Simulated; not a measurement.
The parent structure is BaTe in the rock salt structure (space group Fm-3m, No. 225; a = 7.064 Å). Axes: x, y, z lie along the cube axes.

Method: plane-wave PAW DFT at the PBE level (unnamed code 420 eV), no SOC.

Strains are applied to the cell and any free atomic positions relax.

One change was made to it. Results:

The energy grows by 2.2 meV/atom; the band gap falls by 0.053 eV to 1.60 eV; the hole mass is 0.16 mₑ along z, 1.3 mₑ across (at Γ).

Task: Which change produced these results?
A) uniaxial strain ε_zz = −2.50 %
B) uniaxial strain ε_zz = −1.50 %
C) uniaxial strain ε_zz = −3.00 %

Result: B, uniaxial strain ε_zz = −1.50 %. For comparison, the band gap in the other runs: uniaxial strain ε_zz = −3.00 % gives 1.54 eV; uniaxial strain ε_zz = −2.50 % gives 1.56 eV.

With Te present, leaving out spin-orbit coupling can change the band edges. Effective masses come from finite differences of ±0.01 Å⁻¹. No phonon test of stability was made.
